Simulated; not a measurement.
rock salt NaCl, (110) cell, strained to CdSe (held in plane at the lattice of CdSe): strain +0.68 and +0.73 % in plane, -0.52 % along the normal after relaxing.

```xyz
4
Lattice="4.0561 0.0000 0.0000 0.0000 5.7390 0.0000 0.0000 0.0000 4.0077" Properties=species:S:1:pos:R:3 pbc="T T T"
Na     0.0000     0.0000     0.0000
Cl     0.0000     2.8695     0.0000
Na     2.0280     2.8695     2.0038
Cl     2.0280     0.0000     2.0038
```

Levels used, each named beside its values: PBE (plane waves to 420 eV, PAW); HSE06 (plane waves to 420 eV, PAW). Geometries and values that name no level are of the first. Spin–orbit coupling is left out; PBE gaps are too small against experiment. Its k-point mesh 8×6×8, Fermi–Dirac width 0.01 eV. HSE06 ran on meshes of its own (5×4×5); its edges and gaps are taken over the mesh and over extra points off it, mostly where PBE has its edges.

All levels ran on one geometry.

| level | mesh | gap (eV) | valence edge over the mean potential (eV) | conduction edge (eV) |
|---|---|---|---|---|
| PBE | 8×6×8 | 4.94 | -1.17 | 3.77 |
| HSE06 | 5×4×5 | … | … | … |

Problem. What belongs in the gaps?

Solution. 
- HSE06, gap (eV): 6.30
- HSE06, valence edge over the mean potential (eV): -2.17
- HSE06, conduction edge (eV): 4.14
